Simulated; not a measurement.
O vacancy (broken-bond start) (beta Ga2O3 host)

The numbers are results of PBE, PAW (plane waves to 420 eV), not measurements. The supercell holds 120 host sites (1×3×2 repeats of a cell of 20 atoms), with a 2×2×2 shifted k-point sampling for the final energies. Sites at the start: the O(1) site; a neighbour pushed 0.95 Å away from the vacancy. Charged cells carry a point-charge image correction with potential alignment at far atoms. Dielectric constants: PBE linear response of the host. Host gap at this level: 2.01 eV. A cell of this size leaves errors of a few tenths of an eV. The semilocal functional narrows the gap, so deep levels can fall outside it. Spin–orbit coupling is left out. Each state is the lowest found from its start.

Formation energies E_f are given with the Fermi level at the valence-band maximum. Chemical conditions: Ga-rich (Δμ(O) = -3.04 eV; only phases computed here count, gases as isolated molecules at 0 K); O-rich (Δμ(O) = 0.00 eV; only phases computed here count, gases as isolated molecules at 0 K). Reference phases: O: O2 molecule in a box.

Charges with a result: +2, +1, 0. Others weren't obtained, and one of them could lie lower, also by skipping a charge.

| charge | moment (μB) | point group | largest move off a lattice site (Å) | image correction with alignment (eV) | E_f, Ga-rich (eV) | E_f, O-rich (eV) |
|---|---|---|---|---|---|---|
| +2 | not spin-polarised | Cs | 0.82 | 0.34 | -1.47 | 1.57 |
| +1 | 1.0 | Cs | 0.22 | 0.07 | -0.09 | 2.94 |
| 0 | not spin-polarised | Cs | 0.24 | 0.00 | 0.81 | 3.84 |

Point groups are those of the whole cell at tolerances of 0.03 and 0.1 Å ("near" where only the looser one holds); none is given for unsettled states.

Not the lowest form: the same atoms on another site or from another start ended lower, by 0.92 eV at charge +2. The levels below are those of this configuration alone.

Transition levels above the valence-band maximum: ε(+2/+1) = 1.38 eV; ε(+1/0) = 0.90 eV. Their order is inverted (negative U): charge +1 is never the lowest of the three, and the stable charge goes straight from +2 to 0 at a Fermi level between these two values.

Flagged in the runs: a host whose relaxation on this sampling wasn't shown to rest.
